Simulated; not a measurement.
The reference is Zn in the hcp (Mg type) structure (space group P6_3/mmc, No. 194; a = 2.6226 Å, c = 5.1887 Å). Axes: x lies along a and z along c of the hexagonal cell.

Level of theory: PBE/PAW, spin-orbit coupling left out.

For the base:

The shortest interatomic distance comes out as 2.623 Å and the band gap comes out as zero.

Now apply this change: a free-standing slab of 1 layer (1 atom) is cut normal to the z axis, with 15 Å of vacuum and the in-plane cell held at bulk.

Task: What does the calculation give for the layer's space group after the change?

Result: The layer's space group (with vacuum) amounts to P6/mmm (No. 191).

Task: Estimate the effect on the excess energy per area of both faces.

Result: The excess energy per area of both faces (slab less bulk energy over the cell's area; for a single layer this is the cost of separating the crystal into isolated layers, not twice the surface energy of a thick slab) comes out as 0.86 J/m².

Task: What happens to the band gap?

Result: The band gap is still zero.

Slab and bulk use the same 20 × 20 k-mesh in the plane; along z the bulk has 9 points and the slab, which is isolated by vacuum, has one. Relaxations keep the symmetry of their start, so a distortion to a lower symmetry or another phase is not found.
